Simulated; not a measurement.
A calculation on BN (R3m, No. 160; start mp-13150; rhombohedral BN, a layered phase; no dispersion correction) returned lattice constant a 2.495 Å, lattice parameter c 12.139 Å, equilibrium volume per atom 10.91 Å³/atom.

Which level of theory produced these numbers?
A) r²SCAN
B) PBEsol
C) HSE06
D) PBE

C, HSE06

The others give: PBEsol 2.504 Å, 10.498 Å, 9.50 Å³/atom; r²SCAN 2.501 Å, 10.290 Å, 9.29 Å³/atom; PBE 2.512 Å, 12.787 Å, 11.65 Å³/atom.

Unless a cell is named, each level is at its own relaxed cell (HSE06 10.91, PBE 11.65, PBEsol 9.50, r²SCAN 9.29 Å³/atom).

Caveats: dispersion largely binds the layers, and no level here had a correction for it, so c and the volume depend strongly on the functional, while a hardly does; the relaxation could not lower the start's symmetry, so the cell can be a saddle point above a distorted one (PBEsol, r²SCAN, PBE, HSE06). The program's density-functional and Hartree–Fock values are scalar-relativistic unless marked +SOC, with PAW data made under PBE.

A start named mp-… is a Materials Project structure.
